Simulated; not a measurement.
# The (10-10) surface of wurtzite GaN in its 1x1 cell (cut with top plane Ga + N, bottom plane Ga + N), outermost plane spacing 0.93 Å in the ideal cut

These are PBE (plane waves to 420 eV, PAW) values and carry that method's errors.

Slab: 16 atoms, Ga8N8, 9.3 Å thick at the start (thin: gaps and levels are the slab's own); k 8x5x1, smearing 0.025 eV, dipole-corrected; all atoms relaxed; held to the start's symmetry, so lower structures may exist; no spin, no spin-orbit, no U.

| Quantity | Value |
|---|---|
| surface energy (mean of both faces) | 97 meV/Å² |
| surface energy before relaxation | 2.06 J/m² |
| ionisation potential (bulk valence edge below the top vacuum level) | 5.86 eV |
| electron affinity (the ionisation potential less the bulk band gap) | 4.15 eV |
| energy released by relaxation | 1.06 eV |
| cost | very roughly 2.4 core-minutes |
